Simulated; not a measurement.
Given:

```
CELL_PARAMETERS angstrom
      0.00000     3.00875     3.00875
      3.00875     0.00000     3.00875
      3.00875     3.00875     0.00000
ATOMIC_POSITIONS crystal
  Ag 0.50000 0.50000 0.50000
  I  0.00000 0.00000 0.00000
```

No spin polarisation.

Method: PBE-D3(BJ) (PAW, spin-orbit coupling left out). k-mesh 10×10×10 (Γ-centred); smearing 0.05 eV (Fermi–Dirac).

**Question.** What electron mass does the calculation give?

**Answer.** 0.44 mₑ along k, 0.22 mₑ across (at X).

**Question.** What smallest direct gap does the calculation give?

**Answer.** 2.55 eV.

**Question.** What is the computed gap character?

**Answer.** Indirect, L → X.

**Question.** Predict the band gap.

**Answer.** 0.54 eV.

Spin-orbit coupling, missing from the scalar runs, can matter with I. Load acts through the strain it causes; cell and atoms are relaxed under it. Effective masses come from finite differences of ±0.01 Å⁻¹. Along k means along the line from Γ to the band edge. No phonon test of stability was made. The cell was made from AgI in the rock salt structure (space group Fm-3m, No. 225; a model cell, its experimental status unchecked) by this change: pressure 0.3 GPa. This is not the structure that AgI has at room temperature and ambient pressure.
